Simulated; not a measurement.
A structure of bcc V (1 1 0) on beta Ga2O3 (0 0 1) (film strained to the substrate, started from cuts of the bulks and a machine-learned relaxation; slabs Ga8O14 and V15, which can lie off the formulas) off equilibrium:

```xyz
37
Lattice="3.0834 0.0000 0.0086 1.5417 6.2275 0.0042 -1.3434 -0.5180 23.4416" Properties=species:S:1:pos:R:3 pbc="T T T"
Ga     1.5453     2.8468     5.6204
Ga     1.5800     1.5630     2.5347
Ga     3.1775     4.4830     2.7564
Ga     1.5555     6.0776     5.1038
Ga     1.4744     1.3084    11.2424
Ga     1.5363    -0.0374     8.0722
Ga     3.0725     2.9349     8.6024
Ga     1.5142     4.6140    10.8727
O      1.6443     4.7345     1.6099
O      1.4968     1.0682     0.7511
O      1.5365     3.2571     7.4434
O      3.0888     5.7626     6.2701
O      1.5470     4.2403     4.3603
O      1.5852     0.0816     3.6555
O      3.1218     2.5477     2.7024
O      3.0891     1.8088     5.4008
O      1.3294     1.8907    13.0083
O      3.0686     4.3779    12.0790
O      1.5140     2.7460    10.0536
O      3.0574     4.8044     9.3515
O     -0.0066     0.9843     8.3171
O     -0.0662     0.3191    11.0403
V      0.8957     3.8167    13.9734
V      2.6652     5.7214    14.3668
V      2.7717     1.5442    14.5059
V      1.0440     1.5647    16.4669
V      2.5324     3.6480    16.3965
V      1.0348     5.6668    16.4717
V      2.5350     5.6977    18.5759
V      2.5318     1.5557    18.5695
V      0.9854     3.6310    18.5545
V      2.4888     3.6354    20.6761
V      0.9959     5.6768    20.7035
V      0.9310     1.5414    20.6679
V     -0.8241     1.5646    22.6855
V      0.8914     3.5908    22.8178
V      2.7042     5.5512    22.9350
```

These are PBE (plane waves to 420 eV, PAW) values and carry that method's errors. No spin–orbit coupling; the runs are not spin-polarised. Its k-point mesh 10×5×1, Fermi–Dirac width 0.05 eV.

Problem. What forces act on the atoms (eV/Å, in the order given), and what is the pressure?

Solution. 
```tsv
atom	Fx	Fy	Fz
Ga1	-0.002	-0.042	0.152
Ga2	0.030	-0.172	-0.112
Ga3	0.034	0.234	0.561
Ga4	-0.018	-0.036	0.111
Ga5	-0.010	0.215	0.077
Ga6	-0.009	0.126	-0.319
Ga7	-0.002	0.061	-0.242
Ga8	0.081	-0.153	-0.651
O9	0.084	-0.035	-1.193
O10	0.038	-0.128	-1.690
O11	-0.010	0.112	0.085
O12	0.001	-0.099	0.061
O13	0.013	0.062	-0.277
O14	0.012	-0.054	-0.115
O15	-0.029	0.035	-0.196
O16	-0.002	0.092	-0.155
O17	-0.271	-0.072	1.604
O18	0.064	-0.027	1.253
O19	0.019	0.096	0.234
O20	-0.019	-0.040	0.443
O21	0.004	-0.040	0.232
O22	0.010	-0.043	0.156
V23	0.538	-0.663	0.082
V24	-0.478	0.237	-0.930
V25	-0.288	0.365	-1.440
V26	0.163	-0.070	0.500
V27	0.282	0.017	-0.283
V28	-0.040	0.140	-0.572
V29	-0.128	-0.299	0.010
V30	0.032	0.069	-0.083
V31	0.051	0.151	-0.041
V32	0.136	-0.137	0.335
V33	-0.043	-0.036	0.231
V34	-0.244	0.076	-0.001
V35	1.133	-0.334	0.629
V36	-0.090	0.026	0.960
V37	-1.045	0.365	0.587
```

Pressure: -3.08 GPa.
